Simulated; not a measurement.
Base system: B (space group Cmce, No. 64; a = 2.9379 Å, b = 5.3244 Å, c = 3.2639 Å). Axes: x, y, z lie along a, b, c of the conventional cell.

Structures relaxed with DFT with PBE, PAW potentials and a 420 eV plane-wave cutoff, no spin-orbit coupling.

Base:

Simulated powder pattern, Co Kα, λ = 1.79026 Å (kinematic, ideal powder, no thermal factors, no anomalous dispersion; the 14 strongest lines at most, above 2 %, up to 2θ = 90°):

```csv
2θ (°),I/Imax (%),hkl
39.30,48,(020)
51.43,61,(021)
52.60,100,(111)
66.53,8.8,(002)
75.09,34,(200)
81.02,63,(112)
81.07,76,(131)
84.52,13,(040)
88.21,6.7,(220)
```

After one change:

Simulated powder pattern, Co Kα, λ = 1.79026 Å (kinematic, ideal powder, no thermal factors, no anomalous dispersion; the 18 strongest lines at most, above 2 %, up to 2θ = 90°):

| 2θ (°) | I/Imax (%) |
|---|---|
| 39.30 | 47 |
| 51.43 | 59 |
| 51.97 | 100 |
| 66.53 | 8.3 |
| 73.00 | 35 |
| 80.51 | 62 |
| 80.57 | 74 |
| 84.52 | 12 |
| 86.20 | 6.8 |

Problem. What was done to the base?
(A) uniaxial strain ε_xx = +2.44 %
(B) strain tensor (xx, yy, zz, yz, xz, xy) = (+1.41, +1.71, +0.23, +1.15, −2.08, +0.21) %
(C) isotropic strain +4.48 %
(D) isotropic strain −0.91 %

Solution. A, uniaxial strain ε_xx = +2.44 %. Its volume per atom is 6.54 Å³ against 6.38 Å³, and its space group is Cmce (No. 64).

Each relaxation kept the symmetry of its starting cell; stability was not tested. The base is a hypothetical prototype cell relaxed at about zero pressure, not boron's ambient phase.
